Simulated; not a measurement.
**(SrTiO3)1/(PbTiO3)8 cubic perovskite (001) superlattice on LaAlO3 (PbTiO3 held in this type, which need not be the stable form; untilted and non-polar, as the cell's symmetry holds it, where a distortion can lie lower; ending in P4/mmm with a mean c/a of 1.08, so no longer cubic)**

A (001) superlattice of 1 unit cells of SrTiO3 and 8 of PbTiO3 (both in the cubic perovskite type), in-plane lattice that of LaAlO3; the cell holds Sr1O27Ti9Pb8 (PbTiO3 held in this type, which need not be the stable form; untilted and non-polar, as the cell's symmetry holds it, where a distortion can lie lower; ending in P4/mmm with a mean c/a of 1.08, so no longer cubic).

The numbers are results of PBE (plane waves to 420 eV, PAW), not measurements. Scalar-relativistic, without spin–orbit coupling; the runs are not spin-polarised; with elements this heavy it can move edges by tenths of an eV. Its k-point mesh 6×6×1, Fermi–Dirac width 0.01 eV.

| Quantity | Result |
|---|---|
| period | 36.94 Å |
| in-plane lattice vector | 3.812 Å |
| strain of bulk SrTiO3 held on this lattice, in plane and along the normal | -3.15 %, then +2.21 % |
| strain of bulk PbTiO3 held on this lattice, in plane and along the normal | -3.89 %, then +3.77 % |
| PBE gap of the superlattice over the mesh and listed points off it | 1.43 eV |

```
CELL_PARAMETERS angstrom
      3.81235     0.00000     0.00000
      0.00000     3.81235     0.00000
      0.00000     0.00000    36.94031
ATOMIC_POSITIONS crystal
  Sr 0.00000 0.00000 0.00000
  O  0.50000 0.50000 0.00000
  Ti 0.50000 0.50000 0.05434
  O  0.50000 0.00000 0.05361
  O  0.00000 0.50000 0.05361
  Pb 0.00000 0.00000 0.11016
  O  0.50000 0.50000 0.11018
  Ti 0.50000 0.50000 0.16577
  O  0.50000 0.00000 0.16578
  O  0.00000 0.50000 0.16578
  Pb 0.00000 0.00000 0.22156
  O  0.50000 0.50000 0.22153
  Ti 0.50000 0.50000 0.27720
  O  0.50000 0.00000 0.27721
  O  0.00000 0.50000 0.27721
  Pb 0.00000 0.00000 0.33293
  O  0.50000 0.50000 0.33292
  Ti 0.50000 0.50000 0.38860
  O  0.50000 0.00000 0.38861
  O  0.00000 0.50000 0.38861
  Pb 0.00000 0.00000 0.44431
  O  0.50000 0.50000 0.44431
  Ti 0.50000 0.50000 0.50000
  O  0.50000 0.00000 0.50000
  O  0.00000 0.50000 0.50000
  Pb 0.00000 0.00000 0.55569
  O  0.50000 0.50000 0.55569
  Ti 0.50000 0.50000 0.61140
  O  0.50000 0.00000 0.61139
  O  0.00000 0.50000 0.61139
  Pb 0.00000 0.00000 0.66707
  O  0.50000 0.50000 0.66708
  Ti 0.50000 0.50000 0.72280
  O  0.50000 0.00000 0.72279
  O  0.00000 0.50000 0.72279
  Pb 0.00000 0.00000 0.77844
  O  0.50000 0.50000 0.77847
  Ti 0.50000 0.50000 0.83423
  O  0.50000 0.00000 0.83422
  O  0.00000 0.50000 0.83422
  Pb 0.00000 0.00000 0.88984
  O  0.50000 0.50000 0.88982
  Ti 0.50000 0.50000 0.94566
  O  0.50000 0.00000 0.94639
  O  0.00000 0.50000 0.94639
```
